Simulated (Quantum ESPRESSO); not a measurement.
**Quantum ESPRESSO run on Zr4O (R-3, 15 atoms in the cell): self-consistent single point**

Method of the run: PBEsol, GBRV 1.5 ultrasoft (PBESOL) pseudopotentials (plane waves; Quantum ESPRESSO).

This input was run:

```fortran
&control
    calculation = 'scf'
    prefix = 'pwscf'
    outdir = './work'
    pseudo_dir = './'
    tprnfor = .true.
    tstress = .true.
/
&system
    ibrav = 0
    nat = 15
    ntyp = 2
    ecutwfc = 40
    ecutrho = 320
    occupations = 'smearing'
    smearing = 'mp'
    degauss = 0.0036749
/
&electrons
    conv_thr = 1.0d-9
    mixing_beta = 0.4
/
ATOMIC_SPECIES
Zr    91.2240  zr_pbesol_v1.uspp.F.UPF
O     15.9990  o_pbesol_v1.2.uspp.F.UPF
ATOMIC_POSITIONS angstrom
Zr   -0.9622250440    1.6339743990   19.4759200947
Zr    0.9622250440   -1.6339743990   11.6499109053
Zr   -0.9339508167   -1.6502985317   19.4759200947
Zr    0.9339508167    1.6502985317   11.6499109053
Zr    1.8961758607    0.0163241327   19.4759200947
Zr   -1.8961758607   -0.0163241327   11.6499109053
Zr   -0.9716337755   -1.5946216082   14.2757275096
Zr    0.9716337755    1.5946216082   16.8501034904
Zr    1.8667997099   -0.0441487287   14.2757275096
Zr   -1.8667997099    0.0441487287   16.8501034904
Zr   -0.8951659344    1.6387703369   14.2757275096
Zr    0.8951659344   -1.6387703369   16.8501034904
O     0.0000000000    0.0000000000   15.5629155000
O     0.0000000000    0.0000000000    7.7833875515
O     0.0000000000    0.0000000000   23.3424434485
K_POINTS automatic
4 4 4  0 0 0
CELL_PARAMETERS angstrom
   2.8254449151     1.6312713823    10.3752770000
  -2.8254449151     1.6312713823    10.3752770000
   0.0000000000    -3.2625427647    10.3752770000
```

The program printed (abridged):

```
     Message from routine setup:
     using ibrav=0 with symmetry is DISCOURAGED, use correct ibrav instead
     G-vector sticks info
     --------------------
     sticks:   dense  smooth     PW     G-vecs:    dense   smooth      PW
     Sum        5403    2707    797               187257    66295   10531

     bravais-lattice index     =            0
     lattice parameter (alat)  =      20.5529  a.u.
     unit-cell volume          =    1936.2464 (a.u.)^3
     number of atoms/cell      =           15
     number of atomic types    =            2
     number of electrons       =       162.00
     number of Kohn-Sham states=           97
     kinetic-energy cutoff     =      40.0000  Ry
     charge density cutoff     =     320.0000  Ry
     scf convergence threshold =      1.0E-09
     mixing beta               =       0.4000
     number of iterations used =            8  plain     mixing
     Exchange-correlation= SLA  PW   PSX  PSC
                           (   1   4  10   8   0   0   0)

     crystal axes: (cart. coord. in units of alat)
               a(1) = (   0.259784   0.149986   0.953948 )
               a(2) = (  -0.259784   0.149986   0.953948 )
               a(3) = (   0.000000  -0.299972   0.953948 )

     reciprocal axes: (cart. coord. in units 2 pi/alat)
               b(1) = (  1.924679  1.111214  0.349425 )
               b(2) = ( -1.924679  1.111214  0.349425 )
               b(3) = (  0.000000 -2.222427  0.349425 )

     ./zr_pbesol_v1.uspp.F.UPF
     Pseudo is Ultrasoft + core correction, Zval = 12.0
     Using radial grid of  887 points,  6 beta functions with:
     Q(r) pseudized with  6 coefficients,  rinner =    1.200   1.200   1.200
                                                       1.200   1.200

     ./o_pbesol_v1.2.uspp.F.UPF
     Pseudo is Ultrasoft + core correction, Zval =  6.0
     Using radial grid of  737 points,  5 beta functions with:
   [... lines left out ...]
        k(    3) = (   0.0000000   1.1112137  -0.1747125), wk =   0.0937500
        k(    4) = (  -0.4811696  -0.2778034   0.1747125), wk =   0.1875000
        k(    5) = (  -0.4811696   1.3890171  -0.0873563), wk =   0.1875000
        k(    6) = (  -0.4811696   0.8334102   0.0000000), wk =   0.1875000
        k(    7) = (   0.9623393   0.5556068  -0.3494251), wk =   0.0937500
        k(    8) = (   0.0000000   0.0000000   0.2620688), wk =   0.0625000
        k(    9) = (   0.0000000   1.6668205   0.0000000), wk =   0.1875000
        k(   10) = (   0.0000000   1.1112137   0.0873563), wk =   0.1875000
        k(   11) = (   1.4435089   0.8334102  -0.2620688), wk =   0.1875000
        k(   12) = (   1.4435089   0.2778034  -0.1747125), wk =   0.1875000
        k(   13) = (   0.0000000   0.0000000  -0.5241376), wk =   0.0312500
        k(   14) = (  -0.4811696  -1.3890171   0.0873563), wk =   0.1875000

     Dense  grid:   187257 G-vectors     FFT dimensions: ( 120, 120, 120)

     Smooth grid:    66295 G-vectors     FFT dimensions: (  90,  90,  90)

     Initial potential from superposition of free atoms

     starting charge     161.9763, renormalised to     162.0000

     negative rho (up, down):  7.246E-01 0.000E+00
     Self-consistent Calculation

     iteration #  1     ecut=    40.00 Ry     beta= 0.40
     Davidson diagonalization with overlap
     ethr =  1.00E-02,  avg # of iterations =  2.0

     Threshold (ethr) on eigenvalues was too large:
     Diagonalizing with lowered threshold

     Davidson diagonalization with overlap
     ethr =  6.38E-04,  avg # of iterations =  1.4

     negative rho (up, down):  7.301E-01 0.000E+00

     total energy              =   -1286.83817231 Ry
     estimated scf accuracy    <       1.05160488 Ry

     iteration #  2     ecut=    40.00 Ry     beta= 0.40
     Davidson diagonalization with overlap
     ethr =  6.49E-04,  avg # of iterations =  4.0

     negative rho (up, down):  7.342E-01 0.000E+00

     total energy              =   -1287.06193901 Ry
     estimated scf accuracy    <       0.31682339 Ry

     iteration #  3     ecut=    40.00 Ry     beta= 0.40
     Davidson diagonalization with overlap
     ethr =  1.96E-04,  avg # of iterations =  3.0

     negative rho (up, down):  7.369E-01 0.000E+00

     total energy              =   -1287.09420038 Ry
     estimated scf accuracy    <       0.08317950 Ry

   [... 8 blocks of this kind left out ...]

     iteration # 12     ecut=    40.00 Ry     beta= 0.40
     Davidson diagonalization with overlap
     ethr =  2.05E-11,  avg # of iterations =  2.0

     negative rho (up, down):  7.440E-01 0.000E+00

     total energy              =   -1287.11458827 Ry
     estimated scf accuracy    <          3.8E-09 Ry

     iteration # 13     ecut=    40.00 Ry     beta= 0.40
     Davidson diagonalization with overlap
     ethr =  2.35E-12,  avg # of iterations =  4.0

     negative rho (up, down):  7.440E-01 0.000E+00
     End of self-consistent calculation

          k = 0.0000 0.0000 0.0000 (  8331 PWs)   bands (ev):

   -34.3780 -34.2991 -34.2508 -34.2377 -34.2377 -34.2325 -34.2325 -34.1711
   -34.1333 -34.1333 -34.1319 -34.1319 -13.3294 -12.9668 -12.7680 -12.7680
   -12.7537 -12.6007 -12.6007 -12.5950 -12.5559 -12.5559 -12.5152 -12.5152
   -12.5116 -12.4654 -12.4408 -12.3936 -12.3523 -12.3033 -12.2649 -12.2649
   -12.2329 -12.2207 -12.2207 -12.1225 -12.1225 -12.0768 -12.0768 -12.0599
   -12.0599 -12.0093 -12.0093 -11.9635 -11.9635 -11.9148 -11.8901 -11.8901
    -5.8615  -5.4655  -5.1734   7.2410   7.2410   7.3193   7.6167   7.7866
     7.7866   8.0229   8.2647   8.2647   9.6014  11.3228  11.5786  12.5780
    12.8050  12.9120  13.0330  13.0330  13.0999  13.1832  13.1832  13.3380
    13.4037  13.4037  13.5733  14.0049  14.0049  14.2906  14.3431  14.3431
    14.5650  14.7553  14.7553  14.8879  14.8955  14.8955  14.9005  14.9005
    15.2526  15.5877  15.5877  15.7985  15.7985  16.1955  16.3526  16.3526
    16.4702

          k = 0.0000-0.5556 0.0874 (  8270 PWs)   bands (ev):

   -34.3573 -34.2869 -34.2596 -34.2505 -34.2344 -34.2330 -34.2308 -34.1623
   -34.1536 -34.1466 -34.1285 -34.1273 -13.2873 -13.0064 -12.9090 -12.7908
   -12.6761 -12.6592 -12.6578 -12.5997 -12.5812 -12.5361 -12.4879 -12.4534
   -12.4239 -12.3816 -12.3689 -12.3508 -12.3160 -12.2679 -12.2422 -12.2319
   -12.2031 -12.2025 -12.1702 -12.1488 -12.1320 -12.1058 -12.0869 -12.0698
   -12.0648 -12.0607 -12.0342 -12.0232 -12.0069 -11.9769 -11.9349 -11.9139
    -5.7657  -5.4645  -5.2584   7.2037   7.3062   7.4086   7.7197   7.7230
     7.7471   8.0437   8.1425   8.2278  10.2185  11.5267  11.9234  12.3117
    12.4723  12.4944  12.6431  12.7049  12.7769  13.0324  13.2279  13.2779
    13.3551  13.4321  13.7723  13.8390  13.9035  13.9841  14.1141  14.1681
    14.3207  14.5207  14.7607  14.8294  14.9741  15.0652  15.2307  15.3078
    15.4743  15.6085  15.6850  15.8586  15.8922  16.1865  16.3265  16.3995
    16.5201

   [... 12 blocks of this kind left out ...]

     the Fermi energy is    14.5214 ev

!    total energy              =   -1287.11458827 Ry
   [... lines left out ...]
     atom    4 type  1   force =    -0.00037825    0.00213412    0.00207985
     atom    5 type  1   force =     0.00165908    0.00139464   -0.00207985
     atom    6 type  1   force =    -0.00165908   -0.00139464    0.00207985
     atom    7 type  1   force =    -0.00263501    0.00309266    0.00045520
     atom    8 type  1   force =     0.00263501   -0.00309266   -0.00045520
     atom    9 type  1   force =    -0.00136082   -0.00382831    0.00045520
     atom   10 type  1   force =     0.00136082    0.00382831   -0.00045520
     atom   11 type  1   force =     0.00399582    0.00073566    0.00045520
     atom   12 type  1   force =    -0.00399582   -0.00073566   -0.00045520
     atom   13 type  2   force =     0.00000000    0.00000000    0.00000000
     atom   14 type  2   force =     0.00000000    0.00000000   -0.00062182
     atom   15 type  2   force =     0.00000000    0.00000000    0.00062182

     Total force =     0.012458     Total SCF correction =     0.000077

     negative rho (up, down):  7.440E-01 0.000E+00
          total   stress  (Ry/bohr**3)                   (kbar)     P=      -43.22
  -0.00030418  -0.00000000   0.00000000          -44.75       -0.00        0.00
   0.00000000  -0.00030418  -0.00000000            0.00      -44.75       -0.00
   0.00000000  -0.00000000  -0.00027308            0.00       -0.00      -40.17

   JOB DONE.
```

The run converged in 13 iterations.

The starting cell comes from a database of computed structures (which also holds hypothetical and non-ambient phases and stackings), without a prior relaxation at this level. With a pressure of about -4 GPa the cell is away from its equilibrium volume at this level.

Cost on one core of a shared machine: roughly 20 min.
